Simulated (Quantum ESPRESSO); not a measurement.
**Input and output of a self-consistent single point for InH3O3 (R-3, 28 atoms in the cell) (Quantum ESPRESSO)**

Level of theory: PBEsol, GBRV 1.5 ultrasoft (PBESOL) pseudopotentials (plane waves; Quantum ESPRESSO).

This input was run:

```fortran
&CONTROL
   calculation = 'scf'
   prefix = 'In(HO)3'
   outdir = './tmp'
   pseudo_dir = './'
   tprnfor = .true.
   tstress = .true.
/
&SYSTEM
   ibrav = 0
   nat = 28
   ntyp = 3
   ecutwfc = 40
   ecutrho = 200
   occupations = 'smearing'
   smearing = 'gauss'
   degauss = 0.0036749
/
&ELECTRONS
   conv_thr = 1.0e-11
   mixing_beta = 0.3
/
ATOMIC_SPECIES
In   114.8180  in_pbesol_v1.4.uspp.F.UPF
H      1.0080  h_pbesol_v1.4.uspp.F.UPF
O     15.9990  o_pbesol_v1.2.uspp.F.UPF
ATOMIC_POSITIONS {crystal}
In    0.0000000000    0.0000000000    0.5000000000
In    0.5000000000    0.0000000000    0.0000000000
In    0.0000000000    0.5000000000    0.0000000000
In    0.5000000000    0.5000000000    0.5000000000
H     0.8259700000    0.2769200000    0.4517400000
H     0.1740300000    0.7230800000    0.5482600000
H     0.4517400000    0.8259700000    0.2769200000
H     0.5482600000    0.1740300000    0.7230800000
H     0.2769200000    0.4517400000    0.8259700000
H     0.7230800000    0.5482600000    0.1740300000
H     0.0428800000    0.3570900000    0.3137500000
H     0.9571200000    0.6429100000    0.6862500000
H     0.3137500000    0.0428800000    0.3570900000
H     0.6862500000    0.9571200000    0.6429100000
H     0.3570900000    0.3137500000    0.0428800000
H     0.6429100000    0.6862500000    0.9571200000
O     0.8315000000    0.1599700000    0.3262500000
O     0.1685000000    0.8400300000    0.6737500000
O     0.3262500000    0.8315000000    0.1599700000
O     0.6737500000    0.1685000000    0.8400300000
O     0.1599700000    0.3262500000    0.8315000000
O     0.8400300000    0.6737500000    0.1685000000
O     0.1669500000    0.4867300000    0.3179800000
O     0.8330500000    0.5132700000    0.6820200000
O     0.3179800000    0.1669500000    0.4867300000
O     0.6820200000    0.8330500000    0.5132700000
O     0.4867300000    0.3179800000    0.1669500000
O     0.5132700000    0.6820200000    0.8330500000
K_POINTS {automatic}
4 4 4  0 0 0
CELL_PARAMETERS {bohr}
  10.5422035488     6.0865440567     4.2558333080
 -10.5422035488     6.0865440567     4.2558333080
   0.0000000000   -12.1730881135     4.2558333080
```

Output, abridged:

```
     Message from routine setup:
     using ibrav=0 with symmetry is DISCOURAGED, use correct ibrav instead
     G-vector sticks info
     --------------------
     sticks:   dense  smooth     PW     G-vecs:    dense   smooth      PW
     Sum        2487    1987    623                78205    55961    9795

     bravais-lattice index     =            0
     lattice parameter (alat)  =      12.8956  a.u.
     unit-cell volume          =    1638.4682 (a.u.)^3
     number of atoms/cell      =           28
     number of atomic types    =            3
     number of electrons       =       136.00
     number of Kohn-Sham states=           82
     kinetic-energy cutoff     =      40.0000  Ry
     charge density cutoff     =     200.0000  Ry
     scf convergence threshold =      1.0E-11
     mixing beta               =       0.3000
     number of iterations used =            8  plain     mixing
     Exchange-correlation= SLA  PW   PSX  PSC
                           (   1   4  10   8   0   0   0)

     crystal axes: (cart. coord. in units of alat)
               a(1) = (   0.817505   0.471987   0.330022 )
               a(2) = (  -0.817505   0.471987   0.330022 )
               a(3) = (   0.000000  -0.943973   0.330022 )

     reciprocal axes: (cart. coord. in units 2 pi/alat)
               b(1) = (  0.611617  0.353117  1.010032 )
               b(2) = ( -0.611617  0.353117  1.010032 )
               b(3) = (  0.000000 -0.706235  1.010032 )

     ./in_pbesol_v1.4.uspp.F.UPF
     Pseudo is Ultrasoft + core correction, Zval = 13.0
     Using radial grid of  889 points,  6 beta functions with:
     Q(r) pseudized with  6 coefficients,  rinner =    1.400   1.400   1.400
                                                       1.400   1.400

     ./h_pbesol_v1.4.uspp.F.UPF
     Pseudo is Ultrasoft, Zval =  1.0
     Using radial grid of  615 points,  2 beta functions with:
   [... lines left out ...]
        k(    2) = (   0.0000000  -0.1765587   0.2525081), wk =   0.1875000
        k(    3) = (   0.0000000   0.3531174  -0.5050162), wk =   0.0937500
        k(    4) = (  -0.1529043  -0.0882794   0.5050162), wk =   0.1875000
        k(    5) = (  -0.1529043   0.4413968  -0.2525081), wk =   0.1875000
        k(    6) = (  -0.1529043   0.2648381   0.0000000), wk =   0.1875000
        k(    7) = (   0.3058086   0.1765587  -1.0100324), wk =   0.0937500
        k(    8) = (   0.0000000   0.0000000   0.7575243), wk =   0.0625000
        k(    9) = (   0.0000000   0.5296761   0.0000000), wk =   0.1875000
        k(   10) = (   0.0000000   0.3531174   0.2525081), wk =   0.1875000
        k(   11) = (   0.4587130   0.2648381  -0.7575243), wk =   0.1875000
        k(   12) = (   0.4587130   0.0882794  -0.5050162), wk =   0.1875000
        k(   13) = (   0.0000000   0.0000000  -1.5150485), wk =   0.0312500
        k(   14) = (  -0.1529043  -0.4413968   0.2525081), wk =   0.1875000

     Dense  grid:    78205 G-vectors     FFT dimensions: (  60,  60,  60)

     Smooth grid:    55961 G-vectors     FFT dimensions: (  54,  54,  54)

     Initial potential from superposition of free atoms

     starting charge     129.9999, renormalised to     136.0000
     Self-consistent Calculation

     iteration #  1     ecut=    40.00 Ry     beta= 0.30
     Davidson diagonalization with overlap
     ethr =  1.00E-02,  avg # of iterations =  4.7

     total energy              =    -933.90977630 Ry
     estimated scf accuracy    <       3.06135970 Ry

     iteration #  2     ecut=    40.00 Ry     beta= 0.30
     Davidson diagonalization with overlap
     ethr =  2.25E-03,  avg # of iterations =  2.0

     total energy              =    -934.15790185 Ry
     estimated scf accuracy    <       0.33689851 Ry

     iteration #  3     ecut=    40.00 Ry     beta= 0.30
     Davidson diagonalization with overlap
     ethr =  2.48E-04,  avg # of iterations =  6.4

     total energy              =    -934.18264332 Ry
     estimated scf accuracy    <       0.06563916 Ry

   [... 8 blocks of this kind left out ...]

     iteration # 12     ecut=    40.00 Ry     beta= 0.30
     Davidson diagonalization with overlap
     ethr =  2.50E-13,  avg # of iterations =  3.4

     total energy              =    -934.18617423 Ry
     estimated scf accuracy    <          1.3E-10 Ry

     iteration # 13     ecut=    40.00 Ry     beta= 0.30
     Davidson diagonalization with overlap
     ethr =  1.00E-13,  avg # of iterations =  2.0
     End of self-consistent calculation

          k = 0.0000 0.0000 0.0000 (  6963 PWs)   bands (ev):

   -14.3039 -13.6960 -13.6960 -13.3260 -13.1854 -13.1854 -12.9624 -12.9202
   -12.9202 -12.8691 -12.8565 -12.8565  -7.5235  -7.4910  -7.4910  -7.3205
    -7.3205  -7.2692  -7.1588  -7.1588  -7.1483  -7.1215  -7.1215  -7.0812
    -6.9924  -6.9924  -6.9916  -6.8931  -6.8745  -6.8745  -6.6615  -6.6615
    -1.5342  -1.3731  -1.3731  -0.8426  -0.8426  -0.8295  -0.7344  -0.7344
    -0.3616   0.0268   0.1407   0.1407   0.3657   0.7410   0.9016   0.9016
     1.2760   1.2760   1.9324   1.9324   2.4274   2.9986   3.4493   3.4493
     3.5484   3.5781   3.5781   3.6622   3.8114   3.8114   3.9801   4.1991
     4.1991   4.3610   4.4328   4.4328   7.6517  11.9342  11.9342  12.1674
    12.7857  12.7857  12.8030  12.8940  13.1581  13.1581  13.1620  14.2101
    14.2101  14.5630

          k = 0.0000-0.1766 0.2525 (  6975 PWs)   bands (ev):

   -14.1940 -13.7065 -13.6709 -13.4116 -13.3166 -13.2496 -13.0629 -13.0261
   -12.9482 -12.7580 -12.7379 -12.7150  -7.4650  -7.4285  -7.3818  -7.2939
    -7.2783  -7.2496  -7.1634  -7.1557  -7.1482  -7.1302  -7.1221  -7.0907
    -7.0103  -7.0006  -6.9964  -6.9468  -6.9387  -6.8548  -6.7705  -6.6793
    -1.4569  -1.4322  -1.4090  -1.0700  -0.9148  -0.8534  -0.7534  -0.6420
    -0.4041  -0.2028   0.0746   0.1305   0.5112   0.5977   0.9250   1.0955
     1.4998   1.8280   1.9160   2.3325   2.5221   2.9777   3.0913   3.3403
     3.5014   3.5337   3.6253   3.6884   3.7346   3.8633   3.9222   4.0283
     4.1227   4.1830   4.2656   4.3949   8.3899  11.1957  11.6505  11.8052
    12.3542  12.5320  12.9684  13.3118  13.5038  13.6334  13.7504  14.2388
    14.6446  14.7959

   [... 12 blocks of this kind left out ...]

     the Fermi energy is     6.0597 ev

!    total energy              =    -934.18617433 Ry
     estimated scf accuracy    <          6.2E-12 Ry
     smearing contrib. (-TS)   =      -0.00000000 Ry
     internal energy E=F+TS    =    -934.18617433 Ry

     The total energy is F=E-TS. E is the sum of the following terms:
     one-electron contribution =    -363.71697458 Ry
   [... lines left out ...]

     convergence has been achieved in  13 iterations

     Forces acting on atoms (cartesian axes, Ry/au):

     atom    1 type  1   force =    -0.00000000   -0.00000000   -0.00000000
     atom    2 type  1   force =    -0.00000000    0.00000000    0.00000000
     atom    3 type  1   force =     0.00000000    0.00000000   -0.00000000
     atom    4 type  1   force =    -0.00000000    0.00000000   -0.00000000
     atom    5 type  2   force =    -0.04290903   -0.02842443    0.03369891
     atom    6 type  2   force =     0.04290903    0.02842443   -0.03369891
   [... 17 lines left out ...]
     atom   24 type  3   force =     0.00594098   -0.04142522   -0.03593851
     atom   25 type  3   force =    -0.03290481   -0.02585765    0.03593851
     atom   26 type  3   force =     0.03290481    0.02585765   -0.03593851
     atom   27 type  3   force =     0.03884579   -0.01556757    0.03593851
     atom   28 type  3   force =    -0.03884579    0.01556757   -0.03593851

     Total force =     0.286821     Total SCF correction =     0.000006

          total   stress  (Ry/bohr**3)                   (kbar)     P=       69.71
   0.00047375   0.00000000   0.00000000           69.69        0.00        0.00
  -0.00000000   0.00047375   0.00000000           -0.00       69.69        0.00
   0.00000000   0.00000000   0.00047417            0.00        0.00       69.75

   JOB DONE.
```

The run converged in 13 iterations.

The starting cell comes from a database of computed structures (which also holds hypothetical and non-ambient phases and stackings), without a prior relaxation at this level. Its lattice was rescaled by a random factor within 2.5 % of one. With a pressure of about 7 GPa the cell is away from its equilibrium volume at this level. Forces in this geometry exceed 1 eV/Å.

Cost on one core of a shared machine: roughly 6 min.
